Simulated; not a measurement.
The reference is ZnGeP$_{2}$ in the chalcopyrite structure (space group I-42d, No. 122; a = 5.424 Å, c = 10.710 Å). Axes: x, y, z lie along a, b, c of the conventional cell.

All numbers come from PBEsol (plane waves to 420 eV, PAW, without spin-orbit coupling).

One thing is altered: the cell is compressed by 3.00 % along x with no lateral relaxation, atoms relaxed at fixed cell.

Predict the stress tensor and what it implies for the stiffness.

Stress of the strained cell less that of the base (GPa, compression positive):
```
   4.07    0.00    0.00
   0.00    2.00    0.00
   0.00    0.00    2.02
```

Then −Δσ_ii/ε with ε = -0.0300 gives secant stiffness values (nonlinear terms included at this strain): C11 ≈ 136 GPa, C12 ≈ 67 GPa and C13 ≈ 67 GPa.

As a check, the harmonic strain energy −½ V₀ Δσ:ε is 7.5 meV/atom; the computed energy rise is 7.4 meV/atom.

Stability against distortions was not tested.

The program is a code for electronic structure.
